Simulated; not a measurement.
An input for (SiC)4/(GaN)4 wurtzite (10-10) superlattice on GaN -1.0% (SiC held in this type, which need not be the stable form):

Input:
```yaml
crystal:
  lattice:
    - [3.185948768, 0.0, 0.0]
    - [0.0, 5.191286713, 0.0]
    - [0.0, 0.0, 21.718220089]
  atoms:
    - { symbol: Si, position: [0.0, 0.0, 0.0] }
    - { symbol: C, position: [0.0, 0.376, 0.0] }
    - { symbol: Si, position: [0.5, 0.5, 0.0402595] }
    - { symbol: C, position: [0.5, 0.876, 0.0402595] }
    - { symbol: Si, position: [0.5, 0.0, 0.1207786] }
    - { symbol: C, position: [0.5, 0.376, 0.1207786] }
    - { symbol: Si, position: [0.0, 0.5, 0.1610381] }
    - { symbol: C, position: [0.0, 0.876, 0.1610381] }
    - { symbol: Si, position: [0.0, 0.0, 0.2415571] }
    - { symbol: C, position: [0.0, 0.376, 0.2415571] }
    - { symbol: Si, position: [0.5, 0.5, 0.2818166] }
    - { symbol: C, position: [0.5, 0.876, 0.2818166] }
    - { symbol: Si, position: [0.5, 0.0, 0.3623357] }
    - { symbol: C, position: [0.5, 0.376, 0.3623357] }
    - { symbol: Si, position: [0.0, 0.5, 0.4025952] }
    - { symbol: C, position: [0.0, 0.876, 0.4025952] }
    - { symbol: Ga, position: [0.0, 0.0, 0.4859286] }
    - { symbol: N, position: [0.0, 0.376, 0.4859286] }
    - { symbol: Ga, position: [0.5, 0.5, 0.5290023] }
    - { symbol: N, position: [0.5, 0.876, 0.5290023] }
    - { symbol: Ga, position: [0.5, 0.0, 0.61515] }
    - { symbol: N, position: [0.5, 0.376, 0.61515] }
    - { symbol: Ga, position: [0.0, 0.5, 0.6582238] }
    - { symbol: N, position: [0.0, 0.876, 0.6582238] }
    - { symbol: Ga, position: [0.0, 0.0, 0.7443714] }
    - { symbol: N, position: [0.0, 0.376, 0.7443714] }
    - { symbol: Ga, position: [0.5, 0.5, 0.7874452] }
    - { symbol: N, position: [0.5, 0.876, 0.7874452] }
    - { symbol: Ga, position: [0.5, 0.0, 0.8735929] }
    - { symbol: N, position: [0.5, 0.376, 0.8735929] }
    - { symbol: Ga, position: [0.0, 0.5, 0.9166666] }
    - { symbol: N, position: [0.0, 0.876, 0.9166666] }
basis:
  ecutwfc: 420
  ecutrho_ratio: 4
  xc_grid: 2
kpoints:
  mp_grid: { grid: [8, 5, 1] }
hamiltonian:
  xc: pbe
  dispersion: none
  pseudopotentials: { kind: paw }
scf:
  n_extra_bands: 17
  occupations: { method: fermi_dirac, width: 0.01 }
output:
  forces: true
  stress: true
  eigenstates:
    kpoints:
      - [0, 0, 0]
      - [0, 0, 0.5]
      - [0.5, 0.5, 0]
      - [0.5, 0, 0]
      - [0, 0.5, 0]
    e_range: [-4.0, 6.0]
    localisation: true
relax:
  f_tol: 0.02
  max_steps: 60
  cell: { fix: [a, b, angles], stress_tol: 0.08 }
```

Computed with PBE (plane waves to 420 eV, PAW). Spin–orbit coupling is left out. Its k-point mesh 8×5×1, Fermi–Dirac width 0.01 eV.

Task: What does the end of the output print (band table and long remarks left out, numbers rounded to eight decimals)?

Result: 
```
SCF converged after 4 iterations
Free energy (F): -40440.345183 eV
Harris-Foulkes:  -40440.345183 eV  (|F-HF|=6.77e-10)
Internal energy: -40440.345183 eV  (E = F + TS)
E sigma→0 (E₀):  -40440.345183 eV
Fermi energy:    10.397114 eV
--- Per-component energies (eV) ---
  E_band       = 75.180787
  E_kinetic    = 3036.248239
  E_local      = -44577.655818  (includes V_loc(G=0)·N_el)
  E_nonlocal   = 4201.872659
  E_hartree    = 21460.144817
  E_xc         = -1865.504458
  E_vxc        = -1936.401124  (∫ρ·V_xc dr)
  E_paw        = -21856.336197  (= ΣΔE_a)
  E_vpaw       = -3569.170838  (= ΣTr[D̂ρ^β])
  E_aug_tail   = 0.000414  (compensation charges beyond the density's cutoff)
  E_ewald      = -839.114839
  E_smearing   = 0.000000  (= −TS)
  E_closure    = 0.000000  (closes the sum)
  Σ components = -40440.345183   (vs F -40440.345183, Δ=0.00e0)
--- Forces (eV/Å), atoms counted from 1 ---
  atom   1  Si     0.00000000    -0.00225586    -0.00083456
  atom   2  C      0.00000000     0.00298038    -0.00111311
  atom   3  Si    0.00000000    -0.00135012     0.00009320
  atom   4  C      0.00000000     0.00114650     0.00134085
  atom   5  Si    0.00000000     0.00001238    -0.00234267
  atom   6  C      0.00000000    -0.00009206    -0.00156277
  atom   7  Si     0.00000000     0.00065706     0.00078211
  atom   8  C      0.00000000    -0.00035077     0.00083080
  atom   9  Si     0.00000000     0.00065706    -0.00078211
  atom  10  C      0.00000000    -0.00035077    -0.00083080
  atom  11  Si    0.00000000     0.00001238     0.00234267
  atom  12  C      0.00000000    -0.00009206     0.00156277
  atom  13  Si    0.00000000    -0.00135012    -0.00009320
  atom  14  C      0.00000000     0.00114650    -0.00134085
  atom  15  Si     0.00000000    -0.00225586     0.00083456
  atom  16  C      0.00000000     0.00298038     0.00111311
  atom  17  Ga     0.00000000    -0.00474382    -0.00113873
  atom  18  N      0.00000000     0.00512358    -0.00161151
  atom  19  Ga     0.00000000    -0.00530959    -0.00079901
  atom  20  N      0.00000000     0.00442583     0.00146426
  atom  21  Ga     0.00000000    -0.00122672    -0.00297187
  atom  22  N      0.00000000     0.00117443    -0.00126107
  atom  23  Ga     0.00000000    -0.00010710     0.00067127
  atom  24  N      0.00000000    -0.00010461     0.00112507
  atom  25  Ga     0.00000000    -0.00010710    -0.00067127
  atom  26  N      0.00000000    -0.00010461    -0.00112507
  atom  27  Ga     0.00000000    -0.00122672     0.00297187
  atom  28  N      0.00000000     0.00117443     0.00126107
  atom  29  Ga     0.00000000    -0.00530959     0.00079901
  atom  30  N      0.00000000     0.00442583    -0.00146426
  atom  31  Ga     0.00000000    -0.00474382     0.00113873
  atom  32  N      0.00000000     0.00512358     0.00161151
  max |Σ_I F_I| component: 4.10e-5 eV/Å
--- Stress (GPa, compression-positive) ---
       -5.136789       0.000000       0.000000
        0.000000      -3.850862       0.000000
        0.000000       0.000000       0.003486
  P = ⅓ Tr σ = -2.9947 GPa (-29.947 kbar)
--- Relaxed structure (6 steps of the walk, 6 accepted, 1 SCFs on fresh bases) ---
  F+E_penalty+E_count = -40440.34518266 eV   max|allowed force component| = 5.308e-3 eV/Å   (the final SCF, on the basis selected at the relaxed cell)
  cell:  # Å, volume = 360.6061 Å³
    - [3.18594877, 0.0, 0.0]
    - [0.0, 5.19128671, 0.0]
    - [0.0, 0.0, 21.80315346]
  atoms:
    - { symbol: Si, position: [0.0, -0.00664424, -0.00153517] }
    - { symbol: C, position: [0.0, 0.35931144, 0.00201912] }
    - { symbol: Si, position: [0.50000000, 0.48560497, 0.03975351] }
    - { symbol: C, position: [0.50000000, 0.86099487, 0.03656092] }
    - { symbol: Si, position: [0.50000000, -0.01260402, 0.11947103] }
    - { symbol: C, position: [0.50000000, 0.36213648, 0.12191212] }
    - { symbol: Si, position: [0.0, 0.48664772, 0.16130992] }
    - { symbol: C, position: [0.0, 0.86184295, 0.15909472] }
    - { symbol: Si, position: [0.0, -0.01335228, 0.24128528] }
    - { symbol: C, position: [0.0, 0.36184295, 0.24350048] }
    - { symbol: Si, position: [0.50000000, 0.48739598, 0.28312417] }
    - { symbol: C, position: [0.50000000, 0.86213648, 0.28068308] }
    - { symbol: Si, position: [0.50000000, -0.01439503, 0.36284169] }
    - { symbol: C, position: [0.50000000, 0.36099487, 0.36603428] }
    - { symbol: Si, position: [0.0, 0.49335576, 0.40413037] }
    - { symbol: C, position: [0.0, 0.85931144, 0.40057608] }
    - { symbol: Ga, position: [0.0, 0.00271790, 0.48594394] }
    - { symbol: N, position: [0.0, 0.39088047, 0.48354523] }
    - { symbol: Ga, position: [0.50000000, 0.51433752, 0.52889334] }
    - { symbol: N, position: [0.50000000, 0.89168772, 0.53188693] }
    - { symbol: Ga, position: [0.50000000, 0.01330060, 0.61617838] }
    - { symbol: N, position: [0.50000000, 0.39164017, 0.61382430] }
    - { symbol: Ga, position: [0.0, 0.51419728, 0.65773014] }
    - { symbol: N, position: [0.0, 0.89194818, 0.65986598] }
    - { symbol: Ga, position: [0.0, 0.01419728, 0.74486506] }
    - { symbol: N, position: [0.0, 0.39194818, 0.74272922] }
    - { symbol: Ga, position: [0.50000000, 0.51330060, 0.78641682] }
    - { symbol: N, position: [0.50000000, 0.89164017, 0.78877090] }
    - { symbol: Ga, position: [0.50000000, 0.01433752, 0.87370186] }
    - { symbol: N, position: [0.50000000, 0.39168772, 0.87070827] }
    - { symbol: Ga, position: [0.0, 0.50271790, 0.91665126] }
    - { symbol: N, position: [0.0, 0.89088047, 0.91904997] }
```

Cost: around 7 core-minutes (rough).
